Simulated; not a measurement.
The reference is MgB₂ (space group P6/mmm, No. 191; a = 3.075 Å, c = 3.525 Å; relaxed with 0.1 eV smearing). Axes: x lies along a and z along c of the hexagonal cell.

The values are results of Kohn–Sham DFT with the PBE functional, run with PAW and 420 eV plane waves, scalar-relativistic without spin-orbit coupling, not measurements.

Modification: uniaxial strain ε_zz = −1.50 %, all other strain components held at zero, atoms relaxed at fixed cell.

Question: Predict the stress tensor and what it implies for the stiffness.

Answer: Stress of the strained cell less that of the base (GPa, compression positive):
```
    0.6     0.0     0.0
    0.0     0.6     0.0
    0.0     0.0     4.1
```

Then −Δσ_ii/ε with ε = -0.0150 gives secant stiffness values (nonlinear terms included at this strain): C33 ≈ 271 GPa, C13 ≈ 38 GPa and C23 ≈ 38 GPa.

Whether these cells are dynamically stable was not tested. The final runs are not spin-polarised.
